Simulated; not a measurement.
Start of a relaxation of tetragonal CuAl2 (1 0 0) on wurtzite AlN (1 0 0) (film strained to the substrate, started from cuts of the bulks and a machine-learned relaxation; slabs Al20N20 and Al16Cu8, which can lie off the formulas), prepared with a machine-learned potential:

```xyz
64
Lattice="5.0182 0.0000 0.0737 0.0000 6.2605 0.0697 -1.2668 2.9152 26.3447" Properties=species:S:1:pos:R:3 pbc="T T T"
Al     2.8225     1.6786     1.8362
Al     2.8243     4.8709     1.8770
Al     0.2859     3.2735     1.0397
Al     0.2394     6.4112     1.1044
N      0.9037     1.7168     1.8943
N      0.9078     4.8215     1.9074
N      3.4448     3.2913     0.9609
N      3.4523     6.4146     1.1515
Al     2.7431     6.3666     4.6414
Al     2.7351     3.2390     4.6253
Al     0.2327     1.6862     3.7059
Al     0.2353     4.8065     3.7305
N      0.8303     6.3646     4.6267
N      0.8276     3.2388     4.6058
N      3.3518     1.6962     3.7016
N      3.3545     4.8005     3.7343
Al     2.6891     4.7716     7.3419
Al     2.6861     1.6358     7.2962
Al     0.1959     6.3407     6.4346
Al     0.1929     3.2160     6.4089
N      0.7845     4.7699     7.3360
N      0.7831     1.6361     7.2878
N      3.3103     6.3418     6.4605
N      3.3089     3.2160     6.4387
Al     2.6265     3.1644     9.9998
Al     2.6278     6.3076    10.0446
Al     0.1500     4.7455     9.1340
Al     0.1428     1.6139     9.0794
N      0.7264     3.1554    10.0251
N      0.7283     6.3131    10.0609
N      3.2565     4.7480     9.1717
N      3.2545     1.6132     9.1195
Al     2.5598     1.5805    12.6773
Al     2.5303     4.7017    12.6608
Al     0.1196     3.1762    11.8677
Al     0.1179     6.2401    11.8914
N      0.6836     1.5606    12.7726
N      0.7244     4.7000    12.6410
N      3.2224     3.1318    11.8332
N      3.2223     6.2956    11.8900
Al     0.2168     4.4703    19.4281
Al     0.3206     6.5790    17.6532
Al     2.7196     6.6041    19.6103
Al     2.8173     4.5470    17.8186
Cu     1.5229     2.3982    18.5648
Cu     4.0330     2.3863    18.5897
Al     2.8380     7.3790    16.7819
Al     2.9151     3.3367    15.3087
Al     0.3571     3.4169    16.5298
Al     0.4157     7.6159    14.8290
Cu     4.1459     5.4965    15.7943
Cu     1.6169     5.4719    15.7463
Al     0.0339     4.4655    24.7585
Al     0.0397     6.6761    23.3098
Al     2.0955     6.3608    25.2967
Al     2.5892     4.3387    23.5114
Cu     1.2629     8.5744    24.3676
Cu    -1.2694     8.5174    24.3976
Al     2.5720     7.4621    22.4852
Al     2.7097     3.3020    20.6279
Al     0.0559     3.2257    22.2575
Al     0.2034     7.4377    20.5226
Cu    -1.1205     5.3938    21.4606
Cu     1.3926     5.3658    21.4949
```

Method: PBE (plane waves to 420 eV, PAW). Scalar-relativistic, without spin–orbit coupling; the runs are not spin-polarised. Its k-point mesh 5×4×1, Fermi–Dirac width 0.05 eV.

Held fixed: cell quantities a, b, gamma; free forces relaxed under 0.04 eV/Å.

Question: What does it relax into, and how much energy is released?

Answer: The energy falls by 1.395 eV, and the end has space group P1.

```xyz
64
Lattice="5.0187 0.0003 0.0105 0.0007 6.2609 -0.0121 -1.5860 2.5807 25.4986" Properties=species:S:1:pos:R:3 pbc="T T T"
Al     2.7468     1.5188     1.5820
Al     2.7416     4.6895     1.6245
Al     0.2508     3.0807     0.7982
Al     0.2016     6.2053     0.6768
N      0.8358     1.5041     1.6319
N      0.8367     4.6572     1.6216
N      3.3694     3.1258     0.7442
N      3.3307     6.2170     0.7422
Al     2.7355     6.2372     4.3236
Al     2.7336     3.0986     4.3297
Al     0.2204     1.5247     3.4414
Al     0.2205     4.6650     3.4353
N      0.8197     6.2280     4.3304
N      0.8177     3.0968     4.3283
N      3.3286     1.5387     3.4182
N      3.3299     4.6650     3.4385
Al     2.7285     4.6717     7.0389
Al     2.7265     1.5434     7.0477
Al     0.2203     6.2342     6.1390
Al     0.2193     3.1033     6.1378
N      0.8136     4.6677     7.0403
N      0.8124     1.5430     7.0455
N      3.3242     6.2380     6.1357
N      3.3237     3.1042     6.1402
Al     2.7195     3.1153     9.7533
Al     2.7201     6.2446     9.7367
Al     0.2197     4.6688     8.8511
Al     0.2148     1.5502     8.8557
N      0.8080     3.1075     9.7699
N      0.8112     6.2448     9.7313
N      3.3217     4.6758     8.8498
N      3.3187     1.5495     8.8556
Al     2.6990     1.5468    12.4431
Al     2.7285     4.6941    12.4475
Al     0.2237     3.1318    11.6068
Al     0.2231     6.2174    11.5434
N      0.7970     1.5241    12.4599
N      0.8611     4.6964    12.4024
N      3.3319     3.1147    11.5644
N      3.3339     6.2590    11.5504
Al    -0.2503     4.1724    18.8127
Al    -0.2629     6.1725    16.9455
Al     2.2541     6.3395    18.8510
Al     2.3693     4.3266    17.0970
Cu     1.0125     2.0762    17.9266
Cu     3.5210     2.1043    17.6688
Al     2.2013     6.8906    16.0167
Al     2.7860     2.8909    14.8227
Al     0.0581     3.3685    16.0142
Al     0.1408     7.5495    14.2328
Cu     3.6474     5.2287    14.8941
Cu     1.1222     5.0536    14.4826
Al    -0.6379     4.4000    23.9043
Al    -0.2108     6.7073    22.6309
Al     1.7800     5.9908    24.3601
Al     2.0155     3.9122    22.6517
Cu     0.8963     8.5320    24.3237
Cu    -1.5957     8.3805    23.6822
Al     2.2624     7.4161    21.6968
Al     2.2704     3.1651    19.8489
Al    -0.3433     3.0244    21.5442
Al    -0.2770     7.2529    19.7923
Cu    -1.5190     5.2357    20.9435
Cu     0.9879     5.2590    20.7839
```
